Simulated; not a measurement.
Output of an unnamed-code run (abridged):

```
WARN dft: RAYON_NUM_THREADS=1 ignored (pool sized by the plan → 1); use --threads N
Fe: projections on atomic orbitals take those of the free atom [Ne] 3s2 3p6 3d6 4s2, of charge +0.00 (hamiltonian.pseudopotentials.projection_atoms) …
O: projections on atomic orbitals take those of the free atom [He] 2s2 2p4, of charge +0.00 (hamiltonian.pseudopotentials.projection_atoms) …
Pseudopotentials: kind: paw
Pseudopotential: Fe, paw, valence charge 16
Pseudopotential: O, paw, valence charge 6
Crystal: 8 atoms, lattice volume = 85.182 Å³
Basis set: ecut = 930 eV, 5501 PW (Γ), exchange–correlation on 72×120×120 points (8 copies of the dense FFT grid, shifted against one another)
Bands: 63, of which v1, the nominal top of the filled ones, is band 44 counted from 1 (43 counted from 0)
Symmetry: 1 space group operations
Space group: P1 (ITA 1), of the structure as read, at distance tolerance 4.4e-5 Å
Magnetic group: BNS 1.1 (UNI 1), of the structure as read, at distance tolerance 4.4e-5 Å
k-points: 23 of 45 (time reversal used)
PAW frozen core: Fe, regenerated for the run's functional, and the local potential with it
PAW frozen core: O, regenerated for the run's functional, and the local potential with it
Initial density: superposition of atomic densities (chi_scale 0.1, normalization cell, long waves kept (reshape's long-wave potential 0.00 eV rms))
Starting moments: Σ|m| = 16 μB on 4 of 8 sites
Initial wavefunctions: pseudopotential atomic-orbital guess
Eigensolver: davidson
Functional: x = pbesol(κ = 0.804, μ = 0.12345679012345678), c = pbesol(β = 0.046)
SCF iter   1: F=—  HF=-20035.233234 eV  |F-HF|=—  |Δ(HF+E_count)|=         —  Δρ=1.13e-1 (↑5.76e-2 ↓1.13e-1)  dr2=1.62e1  dr2_m=1.70e0  M=16.000 μB ∫|m|=16.000 μB  β_m=0.30  ethr=3.10e-3  ⟨swp⟩=5.2  Hψ=9510  notcnv=0  defer=10
all-band conjugate gradients solve this SCF's bands
preconditioner: auto → Kerker (q_TF=auto, 2.743 Å⁻¹)
spin=Collinear: Kerker preconditioning applied to the charge; magnetization (m = ρ↑ − ρ↓) channel mixes plain (no charge-response kernel on spin).
SCF iter   2: F=—  HF=-20033.071419 eV  |F-HF|=—  |Δ(HF+E_count)|=    2.16e0  Δρ=4.28e-2 (↑3.76e-2 ↓4.28e-2)  dr2=1.63e0  dr2_m=7.62e-1  M=16.000 μB ∫|m|=16.001 μB  β_m=1.00  ethr=3.10e-3  ⟨swp⟩=3.0  Hψ=5876  notcnv=0  defer=352
SCF iter   3: F=—  HF=-20033.796306 eV  |F-HF|=—  |Δ(HF+E_count)|=   7.25e-1  Δρ=3.06e-2 (↑1.77e-2 ↓3.06e-2)  dr2=1.08e0  dr2_m=1.91e-1  M=16.015 μB ∫|m|=16.055 μB  β_m=0.30  ethr=1.86e-3  ⟨swp⟩=2.3  Hψ=4339  notcnv=0  defer=337
   [... lines left out ...]
SCF iter  43: F=—  HF=-20038.570504 eV  |F-HF|=—  |Δ(HF+E_count)|=   1.00e-6  Δρ=1.31e-5 (↑8.08e-6 ↓1.31e-5)  dr2=1.18e-7  dr2_m=3.30e-8  M=16.000 μB ∫|m|=16.000 μB  β_m=0.99  ethr=2.93e-10  ⟨swp⟩=2.2  Hψ=4629  notcnv=0  defer=337
SCF iter  44: F=—  HF=-20038.570505 eV  |F-HF|=—  |Δ(HF+E_count)|=   7.41e-7  Δρ=1.21e-5 (↑6.05e-6 ↓1.21e-5)  dr2=8.42e-8  dr2_m=2.66e-8  M=16.000 μB ∫|m|=16.000 μB  β_m=1.00  ethr=1.14e-10  ⟨swp⟩=9.7  Hψ=13507  notcnv=0
SCF iter  45: F=—  HF=-20038.570506 eV  |F-HF|=—  |Δ(HF+E_count)|=   9.08e-7  Δρ=1.10e-5 (↑5.36e-6 ↓1.10e-5)  dr2=8.48e-8  dr2_m=1.85e-8  M=16.000 μB ∫|m|=16.000 μB  β_m=1.00  ethr=9.57e-11  ⟨swp⟩=5.0  Hψ=11300  notcnv=0
SCF iter  46: F=-20038.570507 eV  HF=-20038.570507 eV  |F-HF|=3.65e-9  |Δ(HF+E_count)|=   8.48e-7  Δρ=8.43e-6 (↑4.65e-6 ↓8.43e-6)  dr2=6.24e-8  dr2_m=1.15e-8  M=16.000 μB ∫|m|=16.000 μB  ethr=9.57e-11  ⟨swp⟩=5.0  Hψ=11287  notcnv=0
SCF 1 converged in 46 iterations: F = -20038.570507 eV  dr2 = 6.24e-8
WARN: an SCF from antiferromagnetic starting moments (-4.00, 4.00, -4.00, 4.00, 0.00, 0.00, 0.00, 0.00 Bohr magnetons, atom by atom) was not made, by what the …
SCF converged after 46 iterations
Magnetization: 16.0000 μB (52.0000 up, 36.0000 down)
Absolute magnetization: 16.0001 μB (∫|ρ↑−ρ↓|, with the PAW one-centre terms)
Spin contamination: 0.0220 ħ² per cell (⟨S²⟩ above its minimum at these occupations)
Per-site moments (μB) at R_I (Å): [(3.449244586970899, 0.8626650398630892), (3.479397491896582, 0.8741403991863343), (3.447269195703575, 0.8615254974538108), (3.4998166303016762, 0.8861483642466091), (0.16217651913419492, 0.8653728236333221), [...]
Free energy (F): -20038.570507 eV
Harris-Foulkes:  -20038.570507 eV  (|F-HF|=3.65e-9)
Internal energy: -20038.570507 eV  (E = F + TS)
E sigma→0 (E₀):  -20038.570507 eV
Fermi energy:    13.361184 eV
--- Per-component energies (eV) ---
  E_band       = -1201.214896
  E_kinetic    = 3331.010928
  E_local      = -13261.085446  (includes V_loc(G=0)·N_el)
  E_nonlocal   = 2359.295027
  E_hartree    = 4019.941519
  E_xc         = -934.782034
  E_vxc        = -1212.083047  (∫ρ·V_xc dr)
  E_hubbard    = 2.863045  (on-site DFT+U / exact-exchange correction)
  E_vhub       = -60.339502  (the Hubbard potential's part of the band-sum identity)
  E_paw        = -5432.616834  (= ΣΔE_a)
  E_vpaw       = -397.905812  (= ΣTr[D̂ρ^β])
  E_aug_tail   = 0.000031  (compensation charges beyond the density's cutoff)
  E_ewald      = -10124.053334
  E_core_change = 0.856591  (= ΣΔE_core)
   [... lines left out ...]
        0.500977      -3.770910      -0.335322
       -0.711721      -0.335251      -4.061213
  P = ⅓ Tr σ = -3.8782 GPa (-38.782 kbar)
  The stress holds the Pulay correction. Without it, at fixed plane waves, as pw.x and ABINIT print it: P = -3.8899 GPa
--- Band table (eV; the first three rows and the last of 46) ---
  k-point 0 ↑: bands = ["-76.2438", "-76.2408", "-76.1878", "-76.1836", "-43.4448", "-43.4228", "-43.3794", "-43.3627", "-41.9199", "-41.9077", "-41.8832", "-41.8727", "-41.8695", "-41.8510", "-41.8176", "-41.8098", "-6.1251", "-5.4854", "-5.4084", [...]
  k-point 1 ↑: bands = ["-76.2437", "-76.2410", "-76.1877", "-76.1838", "-43.4448", "-43.4229", "-43.3791", "-43.3628", "-41.9202", "-41.9066", "-41.8837", "-41.8708", "-41.8662", "-41.8559", "-41.8176", "-41.8097", "-5.9095", "-5.6499", "-5.5107", [...]
  k-point 2 ↑: bands = ["-76.2439", "-76.2407", "-76.1879", "-76.1835", "-43.4448", "-43.4228", "-43.3794", "-43.3627", "-41.9190", "-41.9092", "-41.8844", "-41.8735", "-41.8673", "-41.8507", "-41.8176", "-41.8098", "-6.2425", "-5.5056", "-5.3100", [...]
  k-point 22 ↓: bands = ["-72.0004", "-71.9953", "-71.9606", "-71.9572", "-38.6343", "-38.6144", "-38.5601", "-38.5571", "-38.0980", "-38.0947", "-38.0827", "-38.0629", "-38.0584", "-38.0474", "-38.0441", "-38.0407", "-4.9473", "-4.9239", "-4.8176", [...]
Occupation matrices written to occupation_matrices
```

The structure:

```
CELL_PARAMETERS angstrom
      3.15463     0.00000     0.00000
     -0.05171     5.34940     0.00000
     -1.50344    -0.95623     5.04773
ATOMIC_POSITIONS crystal
  Fe 0.49578 0.50063 0.99901
  Fe 0.75123 0.25075 0.49962
  Fe 0.00268 0.99984 0.00130
  Fe 0.24961 0.75090 0.49977
  O  0.87226 0.64361 0.74808
  O  0.39003 0.14308 0.74941
  O  0.11163 0.35592 0.25050
  O  0.62677 0.85527 0.25230
```
Moments meant for the start (each program seeds them in its own way; μB, in the order of the atoms Fe Fe Fe Fe O O O O): 4.0 4.0 4.0 4.0 0.0 0.0 0.0 0.0.

Question: What input produced this log?

Answer: Other spellings and defaults could give the same log, and not every line can be read from it. The input that was run (DFT, PBEsol+U, plane waves, harder PAW files (source: dft) made with PBE):

Unnamed-code input:
```yaml
crystal:
  lattice:
    - [3.154630, 0.000000, 0.000000]
    - [-0.051707, 5.349400, 0.000000]
    - [-1.503441, -0.956234, 5.047729]
  atoms:
    - { symbol: Fe, position_ang: [0.036164, 1.722783, 5.042732], spin: 4.0 }
    - { symbol: Fe, position_ang: [1.605738, 0.863608, 2.521946], spin: 4.0 }
    - { symbol: Fe, position_ang: [-0.045199, 5.347301, 0.006562], spin: 4.0 }
    - { symbol: Fe, position_ang: [-0.002774, 3.538967, 2.522704], spin: 4.0 }
    - { symbol: O, position_ang: [1.593684, 2.727588, 3.776105] }
    - { symbol: O, position_ang: [0.096308, 0.048781, 3.782819] }
    - { symbol: O, position_ang: [-0.042864, 1.664422, 1.264456] }
    - { symbol: O, position_ang: [1.553686, 4.333923, 1.273542] }
basis:
  ecutwfc: 930.0
kpoints:
  mp_grid: { grid: [5, 3, 3], shift: [0.5, 0.5, 0.5] }
hamiltonian:
  xc: pbesol
  pseudopotentials: { kind: paw, source: dft }
  hubbard: { sites: [{ species: Fe, l: d, u_eff: 5.3 }] }
magnetization:
  spin_polarized: true
scf:
  occupations: { method: fermi_dirac, width: 0.05 }
output:
  forces: true
  eigenvalues: true
  stress: true
```

The starting cell comes from a database of computed structures (which also holds hypothetical and non-ambient phases and stackings), without a prior relaxation at this level. The magnetic order is the one reached from the typed start; others were not searched systematically. With U or open f shells several self-consistent states can exist. The program warned that, by what it read of turns of the moments, another magnetic order lies lower. With a pressure of about -4 GPa the cell is away from its equilibrium volume at this level. The unnamed code's pressure includes its estimate of the finite-basis (Pulay) stress. The shifted mesh does not hold Γ, so a gap read on it misses any band edge there.

The unnamed code is an electronic-structure program.
